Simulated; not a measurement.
## Predicting a run: zincblende CdSe (F-43m), hydrostatic pressure (both signs)

Cell and atoms relaxed with PBEsol to each stress σ (compression positive); gaps by PBEsol with spin-orbit coupling, rigid bands (plane waves, PAW). Unloaded cell: a = b = c = 4.3002 Å, α = β = γ = 60.00°.

| σ (GPa) | ln(V/V₀) (%) | gap (eV) |
|---|---|---|
| 0 | 0 | 0.364 |
| -2.00 | 4.27 | 0.281 |
| 5.00 | -7.95 | 0.514 |
| 10.00 | -13.85 | 0.623 |

Fit E_g = 0.364 eV + aσ + bσ² and ε = cσ + dσ² to the loaded rows by least squares.

a = 0.0365 eV/GPa, b = -0.00107 eV/GPa²; c = -1.90 %/GPa, d = 0.0524 %/GPa².

One run was withheld, at σ = 2.00 GPa. Predict its gap and its ln(V/V₀), then set them beside the run.

E_g = 0.364 + (0.0365)(2.00) + (-0.00107)(2.00)² = 0.433 eV and ε = (-1.90)(2.00) + (0.0524)(2.00)² = -3.59 %. The run gave 0.431 eV and -3.52 %, misses of 0.002 eV and 0.07 percentage points.

Gaps are resolved to about 0.01 eV; third decimals are kept for the arithmetic. Every relaxation keeps the zincblende phase (space group F-43m under this load), so a transition, a distortion that breaks the symmetry or fracture can't show.
